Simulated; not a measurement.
N on the 1x1 (0001) surface of hcp Co, ferromagnetic, one in a 2x1 cell, energies for each (10.8 Å²). Energies are against ½ N2(g), without zero-point or thermal terms; each row is named by its start.

Computed with PBE (plane waves to 420 eV, PAW).

Set-up: 9 atoms, 6.0 Å thick at the start under the adsorbate (thin: gaps and levels are the slab's own); mesh 7x14x1; 0.1 eV smearing; dipole correction on; 4 atoms held, the rest relaxed; each run with such symmetry as its start has; spin-polarised, no spin-orbit, no U, no dispersion correction.

A negative adsorption energy means that the adsorbate is more stable on the surface than in its reference. Heights count from the host atoms within 0.3 Å of the top one.

| starting site | E_ads (eV) | height (Å) | nearest host atom (Å) | bonded to | Δ work function (eV) | lateral drift (Å) | moment (μB) |
|---|---|---|---|---|---|---|---|
| top Co | 0.10 | 1.00 | Co 1.74 | 3 Co | ? | 1.4 | 11.5 |
| hollow Co-Co-Co | 0.26 | 1.01 | Co 1.73 | 3 Co | 1.20 | 0.1 | 11.6 |
| hollow Co-Co-Co over Co at depth 2.0 Å | 0.10 | 1.00 | Co 1.74 | 3 Co | 1.15 | 0.1 | 11.5 |
| bridge Co-Co (span 2.5 Å) | 0.10 | 1.00 | Co 1.74 | 3 Co | 1.15 | 0.8 | 11.5 |

Complete the blanks.


- top Co, Δ work function (eV): 1.16
